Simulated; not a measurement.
The starting structures come from a database of crystals and need not be the phases stable at ambient conditions.

Here is the system:

```yaml
crystal:
  lattice:
    - [2.66269, -1.41273, 0.00000]
    - [2.66269, 1.41273, 0.00000]
    - [-1.95949, 0.00000, 5.16995]
  atoms:
    - { symbol: Na, position: [0.50000, 0.50000, 0.50000] }
    - { symbol: Ni, position: [0.00000, 0.00000, 0.00000] }
    - { symbol: O, position: [0.28529, 0.28529, 0.80283] }
    - { symbol: O, position: [0.71471, 0.71471, 0.19717] }
```

Space group of this cell: C2/m. The cell is taken as given; by PBEsol+U its mean pressure is 2.8 GPa.

Signs of the converged moments (0: under 0.4 μB), in the order of the atoms: 0 + 0 0.

Imposed collinear ferromagnetic reference state. Couplings at constrained moments on a 16×16×8 mesh, U_eff Ni 6.20 eV. Fermi-Dirac width 0.05 eV. Tables hold the largest couplings alone.

J is given for unit vectors with both (i,j) and (j,i) in the sum; positive is ferromagnetic.

Problem. Give the site moments and the largest exchange couplings that PBEsol+U yields.

Solution. Moments (μB, in spheres of 0.41 times each site's shortest bond): Ni2 1.03.

```json
[
 {"site": "Ni2", "partner": "Ni2", "distance (Å)": "2.83", "neighbours": "2", "J (meV)": "1.66"},
 {"site": "Ni2", "partner": "Ni2", "distance (Å)": "3.01", "neighbours": "4", "J (meV)": "-0.22"},
 {"site": "Ni2", "partner": "Ni2", "distance (Å)": "5.33", "neighbours": "2", "J (meV)": "-0.08"},
 {"site": "Ni2", "partner": "Ni2", "distance (Å)": "6.03", "neighbours": "4", "J (meV)": "0.41"},
 {"site": "Ni2", "partner": "Ni2", "distance (Å)": "6.21", "neighbours": "4", "J (meV)": "0.11"}
]
```
